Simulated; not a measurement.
Short convergence ladders for a (001) slab of Ca(HO)2 (cut from a parent of space group no. 164; 10 atoms in the cell)

```yaml
crystal:
  lattice:
    - [3.56859, 0.00000, 0.00000]
    - [-1.78430, 3.09049, 0.00000]
    - [0.00000, 0.00000, 23.02891]
  atoms:
    - { symbol: Ca, position: [0.00000, 0.00000, 0.39563] }
    - { symbol: H, position: [0.66667, 0.33333, 0.30397] }
    - { symbol: H, position: [0.33333, 0.66667, 0.48730] }
    - { symbol: O, position: [0.66667, 0.33333, 0.34576] }
    - { symbol: O, position: [0.33333, 0.66667, 0.44550] }
    - { symbol: Ca, position: [0.00000, 0.00000, 0.60437] }
    - { symbol: H, position: [0.66667, 0.33333, 0.51270] }
    - { symbol: H, position: [0.33333, 0.66667, 0.69603] }
    - { symbol: O, position: [0.66667, 0.33333, 0.55449] }
    - { symbol: O, position: [0.33333, 0.66667, 0.65424] }
```

Base method: PBEsol, default PAW files made with PBE (plane waves).

Base settings: basis.ecutwfc = 420 eV; kpoints.mp_grid.grid = 7 7 1; hamiltonian.xc = pbesol; hamiltonian.pseudopotentials = {kind: paw} (the program's default PAW files); scf.occupations.method = fermi_dirac; scf.occupations.width = 0.05 eV.

The count of work is k-points × plane waves × bands × iterations; it is no time. 

**The vacuum**

The mesh stays at the base's, so the ladder's end is converged at best in this setting alone.

Only quantities that move along the ladder and can be compared are tabulated.

| vacuum between outermost atoms (Å) | largest difference of a force vector from the last step's (eV/Å) | gap on the mesh (eV) | count of work / last |
|---|---|---|---|
| 3.0 | 0.012 | 3.438 | 0.31 |
| 4.0 | 0.002 | 3.425 | 0.33 |
| 5.0 | 0.001 | 3.484 | 0.36 |
| 6.0 | 0.001 | 3.573 | 0.43 |
| 7.0 | 0.001 | 3.654 | 0.36 |
| 8.0 | 0.000 | 3.714 | 0.38 |
| 10.0 | 0.000 | 3.779 | 0.43 |
| 12.0 | 0.001 | 3.806 | 0.47 |
| 14.0 | 0.000 | 3.815 | 0.59 |
| 17.0 | 0.000 | 3.820 | 0.67 |
| 20.0 | 0.001 | 3.821 | 0.65 |
| 25.0 | 0.001 | 3.822 | 0.76 |
| 30.0 | 0.000 | 3.822 | 1.0 |

Smallest vacuum between outermost atoms (Å) that holds the gap on the mesh within 0.01 eV of the last step, with all finer ones: 14.0; the step before is off by 0.016 eV.

Smallest vacuum between outermost atoms (Å) that holds the forces within 0.01 eV/Å of the last step, with all finer ones: 4.0, at 0.33 of the last step's count of work; the step before is off by 0.012 eV/Å.

**The plane-wave cutoff**

The mesh stays at the base's, so the ladder's end is converged at best in this setting alone.

Only quantities that move along the ladder and can be compared are tabulated.

```csv
basis.ecutwfc,free energy less the last step's (meV/atom),largest difference of a force vector from the last step's (eV/Å),gap on the mesh (eV),count of work / last
210 eV,2309.18,0.973,3.545,0.14
250 eV,823.03,0.454,3.716,0.18
295 eV,236.30,0.083,3.763,0.23
355 eV,38.36,0.032,3.813,0.28
420 eV,4.77,0.024,3.815,0.40
505 eV,1.08,0.013,3.818,0.47
630 eV,0.41,0.005,3.818,0.65
840 eV,0.00,0.000,3.818,1.0
```

Coarsest basis.ecutwfc that holds the gap on the mesh within 0.02 eV of the last step, with all finer ones: 355 eV, at 0.28 of the last step's count of work; the step before is off by 0.055 eV.

State of the free energy at the end of the ladder: still drifting one way, by 1.1 meV/atom over the last two steps, so the last step is no safe reference.

**The depth of the relaxed slab**

On a (001) slab of Ca(HO)2 (cut from a parent of space group no. 164; 5 atoms in the cell), and deeper slabs.

In this ladder: relax = atoms; relax.f_tol = 0.02 eV/Å.

Surface energy = (E_slab − N e_bulk)/2A, with e_bulk from the bulk crystal on its finest mesh (606 k-points); errors per atom of slab and bulk, whose meshes differ, grow with N.

The mesh stays at the base's, so the ladder's end is converged at best in this setting alone.

Only quantities that move along the ladder and can be compared are tabulated.

```tsv
atoms	surface energy (J/m²)	relaxation steps
5	0.132	4
15	0.119	4
20	0.112	5
25	0.106	5
```

State of the surface energy at the end of the ladder: still drifting one way, by 0.013 J/m² over the last two steps, so the last step is no safe reference. The nearly even fall with each added layer points to a mismatch between e_bulk and the slabs' energy per atom, not to a true effect of depth. PBEsol also lacks long-range dispersion, which helps to bind the layers of this hydroxide.

On the base run: the starting cell comes from a database of computed structures (which also holds hypothetical and non-ambient phases and stackings), without a prior relaxation at this level. The slab is cut from that crystal, and its faces are unrelaxed. Its lattice was rescaled by up to half a per cent. Spin polarisation is off, though cut faces can carry moments; a gap of a slab can lie between surface states.

Left out of this page: 1 run of the series outside the window shown, repeating another row's setting, or not comparable.

Keys are those of the program.
